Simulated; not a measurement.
**H2S on the (0001) surface of 4H silicon carbide (outer Si closed by OH, outer C by H; a constructed slab, bottom: C), one in a cell of 33 Å², started at the site 'hollow H-H-H #2'**

Host crystal: 4H silicon carbide, with a band gap (PBE, scalar-relativistic without spin-orbit coupling).

Level of theory: PBE with D3(BJ) dispersion (plane waves to 420 eV, PAW).

Model: 47-atom slab, 11.4 Å thick at the start with caps and adatoms under the adsorbate (thin: gaps and levels are the slab's own), 4x4x1 mesh, Fermi-Dirac 0.01 eV, dipole correction, 20 atoms held, the rest relaxed; no symmetry held; no spin, no spin-orbit, no U. At the end no host atom lies within bonding distance. In D3-corrected PBE it is, or lies within 0.03 eV of, the lowest of the starts that converged.

| Item | Value |
|---|---|
| adsorption energy against H2S(g) | -0.31 eV |
| change of the step from the bottom to the top vacuum level, against the clean slab | 0.67 eV |
| energy released by relaxation | 1.01 eV |
| height of the binding atom over the mean of the host atoms within 0.3 Å of the top one | 2.370 Å |
| nearest host atoms of the binding atom | H at 2.41 Å, O at 3.30 Å, O at 3.38 Å |
| largest move of a host atom | 0.62 Å |
| caution | the clean host was not checked against rearrangement in a larger or rattled cell |
| note | in the relaxation the adsorbate left its starting site by 1.1 Å |
| cost | about 29 core-minutes (a rough figure) |

A negative adsorption energy means that the adsorbate is more stable on the surface than in its reference.
